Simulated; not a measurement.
# YN, alloy series

The parent structure is YN in the rock salt structure (space group Fm-3m, No. 225; a = 4.896 Å).

The other end (x = 1) is YB in the rock salt structure (space group Fm-3m, No. 225; a hypothetical phase, not in the database extracts checked): 19.32 Å³/atom, gap zero; this end may not be an ambient phase.

B replaces a fraction x of N; each row is one arrangement (x, atoms in the cell, starting space group or random), fully relaxed.

Calculations: unnamed code, r2SCAN, PAW, cutoff 500 eV, no spin-orbit coupling.

```tsv
B fraction x	volume per atom (Å³/atom)
0	14.667
0.25 (P4/mmm, 8 atoms)	15.714
0.25 (C2/m, 8 atoms)	15.692
0.25 (Pmmm, 8 atoms)	15.636
0.5 (C2/m, 8 atoms)	?
1	19.318
```

Q: Fit V(x) = (1 − x) V(0) + x V(1) − b x(1 − x) with the ends held (b = 0 is Vegard's rule) to the rows shown and predict the withheld row.

A: Least squares on the printed values gives b = 0.80 Å³/atom, against 16.992 Å³/atom from the straight line alone (largest residual 0.045 Å³/atom); this predicts 16.794 Å³/atom, and the run gives 16.684 Å³/atom, 0.110 lower. That cell relaxed into another structure, so the difference isn't a test of the rule within the rock salt structure alone.

Other magnetic orders, which the real material may have, were not ruled out. A trial with spin polarisation found a lower state for one case, which could not be relaxed; the values given for that case are those without spin. Each cell is one ordered arrangement of few atoms, which overstates ordering effects compared with a random alloy. Stability against distortions was not tested. Spin-polarised in the final run: only the P4/mmm cell at x = 0.25; the other runs are not. YB has a high density of states at the Fermi level and may be magnetic at this level. Under x(B) = 0.5, 8 atoms, C2/m the cell changed shape so far that it is another structure.
